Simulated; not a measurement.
```xyz
14
Lattice="4.0643 0.0000 0.0000 -2.0322 3.5198 0.0000 0.0000 0.0000 23.3625" Properties=species:S:1:pos:R:3 pbc="T T T"
Ge     0.0000     0.0000     0.0091
Ge     0.0000     0.0000     2.5193
Ge     0.0000     4.6931     3.3558
Ge     0.0000     4.6931     5.8462
Ge     0.0000     2.3465     6.6802
Ge     0.0000     2.3465     9.1730
Ge     0.0000     0.0000    10.0069
Ge     0.0000     0.0000    12.4974
Ge     0.0000     4.6931    13.3339
Ge     0.0000     4.6931    15.8441
Ge     0.0000     0.0000    16.6827
Ge     0.0000     0.0000    19.1888
Ge     0.0000     4.6931    20.0269
Ge     0.0000     4.6931    22.5330
```

Calculation: PBE (plane waves to 420 eV, PAW). Spin–orbit coupling is left out; PBE gaps are too small against experiment. Its k-point mesh 12×12×2, Fermi–Dirac width 0.01 eV.

Problem. Which polytype is this, and how does it compare with the cubic form?

Solution. Ge 7H (hccchhh), stacking ACBACAC, hexagonality 57 %, space group P-3m1 (a stacking that need not occur in nature); +10.0 meV/atom against 3C, layer spacing over a = 0.8212 (ideal 0.8165).
